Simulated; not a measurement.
## What Pt on a Se site (antisite), symmetric start does to PtSe2

Start from a 9-atom supercell of PtSe₂ in the CdI2 type structure (space group P-3m1, No. 164; a = 3.7391 Å, c = 4.6287 Å; layered) at its relaxed geometry.

One thing is altered: a neutral Pt on a Se site (antisite), symmetric start, atoms relaxed at fixed cell.

Computed with PBEsol-D3(BJ)/PAW, no spin-orbit coupling, earlier PAW set. k-mesh 9×9×9 (Γ-centred); smearing 0.05 eV (Fermi–Dirac).

```tsv
quantity	base	changed	shift
pressure	0.0 GPa	-2.2 GPa	-2.2 GPa
energy gained by relaxation	–	0.75 eV	–
```

Final structure:

```
Pt4Se5
1.0
    5.60871    -3.23819     0.00000
    0.00000     6.47639     0.00000
    5.60871     3.23819     4.62866
Pt Se
4 5
Cartesian
  0.01730   0.00999   0.00306
  3.72184   0.00999   0.00306
  1.86957   3.21821   0.00306
  1.86957   1.07940   1.62383
  5.60871   1.07940   1.17639
  3.73914   4.31759   1.17639
  5.80612   5.28301   3.30006
  9.15045   5.28301   3.30006
  7.47829   2.38674   3.30006
```

In so small a cell the defect repeats every few ångströms: this is an ordered compound, not a dilute defect. The defect started on the symmetric site and kept its symmetry, so it may sit on a saddle. The final runs are not spin-polarised. The defect cell is not spin-polarised.
